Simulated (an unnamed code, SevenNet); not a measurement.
CsCl-type TiCo: properties by level of theory

Reference values: lattice constant a 2.995 Å (measured, room temperature, not corrected to a static lattice; as tabulated in Yamada et al. (2019), arXiv:1910.09660); formation enthalpy -0.428 ± 0.009 eV/atom (measured, 298 K, copied from a table, unchecked, not corrected to a static lattice; as tabulated in Wang et al. (2021), doi:10.1038/s41598-021-94550-5).

```tsv
level (code)	equilibrium lattice constant a (Å)	formation enthalpy (eV/atom)
SevenNet-l3i5 (SevenNet)	…	-0.437
LDA (unnamed code)	2.902	…
PBEsol (unnamed code)	2.933	…
PBE-D3(BJ) (unnamed code)	…	-0.418
r²SCAN (unnamed code)	…	-0.271
HSE06 (unnamed code)	2.938	-0.097
```

### Question
Fill in the missing entries.

### Answer

- SevenNet-l3i5 (SevenNet), equilibrium lattice constant a (Å): 2.977
- LDA (unnamed code), formation enthalpy (eV/atom): -0.450
- PBEsol (unnamed code), formation enthalpy (eV/atom): -0.406
- PBE-D3(BJ) (unnamed code), equilibrium lattice constant a (Å): 2.935
- r²SCAN (unnamed code), equilibrium lattice constant a (Å): 2.951

Differences from the reference values (errors of the level alone only where the reference is corrected to a static lattice):

```
level          lattice constant a (%)  formation enthalpy (eV/atom)
-------------  ----------------------  ----------------------------
SevenNet-l3i5                   -0.60                        -0.009
LDA                             -3.11                        -0.022
PBEsol                          -2.07                        +0.022
PBE-D3(BJ)                      -2.00                        +0.010
r²SCAN                          -1.47                        +0.157
HSE06                           -1.90                        +0.331
```

Nearest: lattice constant a, not ranked (reference at room or unstated temperature); formation enthalpy, not ranked (one source).

Machine-learned potentials (SevenNet-l3i5) are trained on DFT data, which may include these solids.

Caveats: hybrids on metals are sensitive to the k mesh and can open a false gap (HSE06). The unnamed code's density-functional and Hartree–Fock values are scalar-relativistic unless marked +SOC, with PAW data made under PBE.

The crystal itself was run without spin with LDA, PBEsol, PBE-D3(BJ), r²SCAN, HSE06.

Differences are worked out from the printed values.

The computed numbers hold no vibrational or temperature effects.
